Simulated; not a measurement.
Start from BaS in the rock salt structure (space group Fm-3m, No. 225; a = 6.3315 Å). Axes: x, y, z lie along the cube axes.

Computed with an electronic-structure code, PBEsol, PAW, cutoff 420 eV, no spin-orbit coupling.

Before the change:

- Shortest interatomic distance = 5.982 bohr
- Electron mass = 1.3 mₑ along k, 0.32 mₑ across (at X)
- Valence-band top at Γ = 0.00, 0.00, 0.00 eV
- Band gap = 2.04 eV

Now apply this change: compressive biaxial strain of 1.67 % in the plane normal to [111], as in epitaxy on a mismatched substrate; the out-of-plane cell vector and the atoms relax.

What does the calculation give for the shortest interatomic distance after the change?

The shortest interatomic distance drops by 0.0338 bohr to 5.949 bohr.

Estimate the effect on the electron mass.

The electron mass becomes 1.3 mₑ along k, 0.31 mₑ across (at X) (base: 1.3 mₑ along k, 0.32 mₑ across (at X)).

How does this affect the valence-band top at Γ?

The valence-band top at Γ (three highest levels, from the VBM) changes from 0.00, 0.00, 0.00 eV to 0.00, 0.00, -0.08 eV.

Estimate the effect on the band gap.

The band gap decreases by 0.063 eV (2.04 eV → 1.97 eV).

Masses are band curvatures over ±0.01 Å⁻¹ around the edge. Along k means along the line from Γ to the band edge. No phonon test of stability was made.
